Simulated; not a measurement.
## 3 layers of BP-ML, started at parallel, shifted by (1/3,2/3) (BP-ML is planar boron phosphide; facing B atop P, held by symmetry; BP-ML a predicted or substrate-bound sheet, here free)

These are PBE+D3(BJ) (plane waves to 420 eV, PAW) values and carry that method's errors. Scalar-relativistic, without spin–orbit coupling; PBE gaps are too small against experiment. Its k-point mesh 12×12×1, Fermi–Dirac width 0.01 eV. A dipole correction is on.

| Property | Value |
|---|---|
| gap between facing atomic planes | 3.49, 3.50 Å |
| step of the vacuum level across the stack (top less bottom) | +0.34 eV |
| PBE gap over the mesh and listed points off it | 0.58 eV, direct |
| valence and conduction edges under the vacuum level of the lower face | 4.88 and 4.31 eV |

```
CELL_PARAMETERS angstrom
      3.20577     0.00000     0.00000
     -1.60289     2.77628     0.00000
      0.00000     0.00000    24.70000
ATOMIC_POSITIONS crystal
  B  0.33333 0.66667 0.35659
  P  0.66667 0.33333 0.35762
  B  0.66667 0.33333 0.49911
  P  0.00000 0.00000 0.50078
  B  0.00000 0.00000 0.64264
  P  0.33333 0.66667 0.64327
```
